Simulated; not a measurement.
Terminations of the (111)B surface of 3C silicon carbide (C plane on top), measured from the surface 'H on every top atom'. Atoms come from or go to: Br: ½ Br2(g), C: graphite, Ge: germanium, H: ½ H2(g), In: tetragonal indium, Pb: fcc Pb, Si: silicon, Sn: beta tin. ΔE is the energy of forming the row's surface from that one (negative: more stable at these reservoirs); the vacuum level's shift is aligned on the shared bottom. No zero-point or thermal terms. These are constructed structures in small cells; real faces may alloy, dewet or reconstruct in larger ones, and not all known structures of the face are among them. Slabs of about 11 Å, Fermi-Dirac smearing of 0.025 eV. Bottom of the slabs: H caps. Relaxed from the named starts with such symmetry as they have, on meshes of like density; energies extrapolated to zero smearing; spin only where a row says so; no spin-orbit coupling, no U. Brackets mark spin-polarised runs, whose order is one that fits the cell. Where a second, spin-polarised start was run, the lower counts. A dash marks a value that is undefined for that row (no clear gap, or no work function of a gapped slab) or was not read reliably on its mesh.

All values below come from PBE (plane waves to 420 eV, PAW).

```csv
surface,atoms added per 1x1,ΔE per 1x1 (eV),slab gap (eV),shift of the vacuum level (eV),work function (eV)
"C trimer, 2x2","+0.75 C, -1 H",[?],–,1.62,–
2x2 Si adatom at T1,"-1 H, +0.25 Si",[?],–,1.26,4.88
"(√3x√3)R30° Sn adatom at H3 [spin, 1.0 μB a cell]","-1 H, +0.333 Sn",1.53,–,0.61,–
"(√3x√3)R30° Pb adatom at T4 [spin, 0.9 μB a cell]","-1 H, +0.333 Pb",1.65,–,0.23,4.02
"full Si adlayer on top sites [spin start, no net moment]","-1 H, +1 Si",1.31,–,1.57,–
(√3x√3)R30° In adatom at H3,"-1 H, +0.333 In",1.65,0.68,0.18,–
"(√3x√3)R30° Si adatom at H3 [spin, 1.0 μB a cell]","-1 H, +0.333 Si",1.62,0.70,1.66,–
"2x2 C vacancy [spin, 2.0 μB a cell]","-0.25 C, -1 H",[?],–,2.17,–
"(√3x√3)R30° Ge adatom at H3 [spin, 1.0 μB a cell]","+0.333 Ge, -1 H",[?],0.24,1.06,–
"(√3x√3)R30° C adatom at T4 (3 C–C bonds formed) [spin, 1.0 μB a cell]","+0.333 C, -1 H",2.87,0.73,2.31,–
"(√3x√3)R30° Pb adatom at H3 [spin, 0.9 μB a cell]","-1 H, +0.333 Pb",1.62,–,0.07,–
Br on every top atom,"+1 Br, -1 H",1.58,–,1.00,3.17
```

### Question
What belongs in the gaps?

### Answer

- C trimer, 2x2, ΔE per 1x1 (eV): 2.46
- 2x2 Si adatom at T1, ΔE per 1x1 (eV): 2.28
- 2x2 C vacancy [spin, 2.0 μB a cell], ΔE per 1x1 (eV): 2.09
- (√3x√3)R30° Ge adatom at H3 [spin, 1.0 μB a cell], ΔE per 1x1 (eV): 1.64
